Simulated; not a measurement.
Level of theory: PBE (plane waves to 420 eV, PAW).

Plane-averaged electrostatic potential energy along the normal, in eV from the Fermi level, for Al on the 1x1 (100) surface of rock-salt TaC (cut with top plane C + Ta), one in a 2x2 cell, started at the site 'top C':

```
z (Å)  V (eV)
-----  ------
5.20     3.61
5.49     3.61
5.78     3.61
6.07     3.61
6.36     3.60
6.64     3.59
6.93     3.57
7.22     3.52
7.51     3.42
7.80     3.21
8.09     2.77
8.38     1.81
8.67    -0.30
8.96    -5.09
9.24   -13.59
9.53   -21.43
9.82   -21.94
10.11  -15.45
10.40   -8.45
10.69   -4.17
10.98   -3.99
11.27   -8.97
11.56  -17.82
11.84  -23.67
12.13  -20.74
12.42  -12.60
12.71   -6.44
13.00   -3.95
13.29   -6.11
13.58  -12.06
13.87  -20.27
14.16  -23.68
14.44  -18.25
14.73   -9.36
15.02   -4.02
15.31   -3.68
15.60   -7.76
15.89  -15.13
16.18  -22.11
16.47  -21.84
16.76  -14.03
17.04   -5.65
17.33   -0.93
17.62    0.81
17.91    1.42
18.20    1.84
18.49    2.12
18.78    2.42
19.07    3.04
19.36    3.75
19.64    4.14
19.93    4.34
20.22    4.45
20.51    4.50
20.80    4.52
21.09    4.54
21.38    4.54
21.67    4.54
21.96    4.55
22.24    4.55
22.53    4.55
22.82    4.55
```

Set-up: 33 atoms, 6.8 Å thick at the start under the adsorbate (thin: gaps and levels are the slab's own); mesh 5x5x1; 0.1 eV smearing; dipole correction on; 16 atoms held, the rest relaxed; start symmetry kept, larger cells not searched; no spin, no spin-orbit, no U, no dispersion correction. At the end it is bonded to C + 4 Ta. In PBE it is, or lies within 0.03 eV of, the lowest of the starts that converged.

Task: The surface cell has an area of 40.06 Å². What dipole along the normal does the step between the two vacuum levels imply?

Result: the top vacuum level lies 0.94 eV above the bottom one; p = −ε₀ A ΔV (ε₀ = 0.005526 e/(V·Å)) gives -0.21 e·Å a cell.
